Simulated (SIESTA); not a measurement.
Short convergence ladders for TiAl (P4mm, 2 atoms in the cell)

```yaml
crystal:
  lattice:
    - [2.84415, 0.00000, 0.00000]
    - [0.00000, 2.84415, 0.00000]
    - [0.00000, 0.00000, 4.09035]
  atoms:
    - { symbol: Ti, position: [0.00000, 0.00000, 0.01222] }
    - { symbol: Al, position: [0.50000, 0.50000, 0.50000] }
```

Base method: GGA PBE, numerical atomic orbitals DZP, PseudoDojo PBE standard norm-conserving potentials (rewritten from UPF to PSML) (SIESTA 5.4.2).

Base settings: XC.functional = GGA; XC.authors = PBE; potentials = PseudoDojo PBE standard; PAO.BasisSize = DZP; PAO.EnergyShift = 0.005 Ry; MeshCutoff = 350 Ry; kgrid.MonkhorstPack = 5 5 4; OccupationFunction = MP; OccupationMPOrder = 0; ElectronicTemperature = 1160.45 K.

Core times come from one kind of shared machine, to one figure; runs under 30 s give none.

**The k-point mesh at a smearing width of 0.02 eV**

In this ladder: ElectronicTemperature = 232.09 K.

Only quantities that move along the ladder and can be compared are tabulated.

| kgrid.MonkhorstPack | free energy less the last step's (meV/atom) | pressure (GPa) | largest difference of a force vector from the last step's (eV/Å) | core time / last (rough) |
|---|---|---|---|---|
| 4 4 3 | 40.65 | -2.45 | 0.003 | 0.2 |
| 6 6 4 | 0.42 | -2.55 | 0.013 | 0.2 |
| 9 9 6 | 2.11 | -2.63 | 0.006 | 0.2 |
| 13 13 9 | 0.84 | -2.65 | 0.004 | 0.3 |
| 15 15 11 | -0.52 | -2.69 | 0.005 | 0.4 |
| 22 22 16 | 0.00 | -2.64 | 0.000 | 1 |

Coarsest kgrid.MonkhorstPack that holds the forces within 0.01 eV/Å of the last step, with all finer ones: 9 9 6, at about 0.2 of the last step's time; the step before is off by 0.013 eV/Å.

Coarsest kgrid.MonkhorstPack that holds the free energy within 5 meV/atom of the last step, with all finer ones: 6 6 4, at about 0.2 of the last step's time; the step before is off by 41 meV/atom.

Coarsest kgrid.MonkhorstPack that holds the pressure within 0.1 GPa: not settled: the last two steps still differ by 0.05 GPa, over half the tolerance, so the ladder does not show it.

**The width of Fermi-Dirac smearing**

In this ladder: kgrid.MonkhorstPack = 8 8 7; OccupationFunction = FD; OccupationMPOrder = default.

Narrow widths need finer meshes than wide ones, so the last steps can hold mesh noise.

Only quantities that move along the ladder and can be compared are tabulated; pressure and forces are left out, as mesh noise rules them at narrow widths.

| ElectronicTemperature | free energy less the last step's (meV/atom) | core time / last (rough) |
|---|---|---|
| 11604.5 K | -1365.08 | 1 |
| 5802.26 K | -343.96 | 1.0 |
| 3481.36 K | -116.27 | 0.9 |
| 1160.45 K | 0.00 | 1 |

Widest ElectronicTemperature that holds the free energy within 5 meV/atom: not settled: the last two steps still differ by 120 meV/atom, over half the tolerance, so the ladder does not show it.

**The SCF threshold**

In this ladder: SCF.DM.Tolerance = default; SCF.DM.Converge = false; SCF.H.Converge = false; SCF.FreeE.Converge = true.

The mesh stays at the base's, so the ladder's end is converged at best in this setting alone.

Only quantities that move along the ladder and can be compared are tabulated.

```tsv
SCF.FreeE.Tolerance	free energy less the last step's (meV/atom)	pressure (GPa)	largest difference of a force vector from the last step's (eV/Å)
1.0E-01 eV	10.31	-2.29	0.014
1.0E-03 eV	0.10	-2.39	0.002
1.0E-05 eV	0.00	-2.42	0.000
1.0E-07 eV	0.00	-2.42	0.000
1.0E-10 eV	0.00	-2.42	0.000
```

Coarsest SCF.FreeE.Tolerance that holds the free energy within 5 meV/atom of the last step, with all finer ones: 1.0E-03 eV; the step before is off by 10 meV/atom.

Coarsest SCF.FreeE.Tolerance that holds the forces within 0.005 eV/Å of the last step, with all finer ones: 1.0E-03 eV; the step before is off by 0.014 eV/Å.

Coarsest SCF.FreeE.Tolerance that holds the pressure within 0.05 GPa of the last step, with all finer ones: 1.0E-03 eV; the step before is off by 0.12 GPa.

On the base run: the starting cell has typed, rounded lattice constants, without a prior relaxation at this level. Its lattice was rescaled by up to half a per cent. One atom was moved a little off its site on purpose. Spin polarisation is off. Values carry the incompleteness of an atom-centred basis. Without a gap this mesh is coarse (it stands for a supercell whose shortest vector is 14 Å).

Left out of this page: 2 runs of the series outside the window shown, repeating another row's setting, or not comparable; 1 run of the series stopped by limits of time or memory.
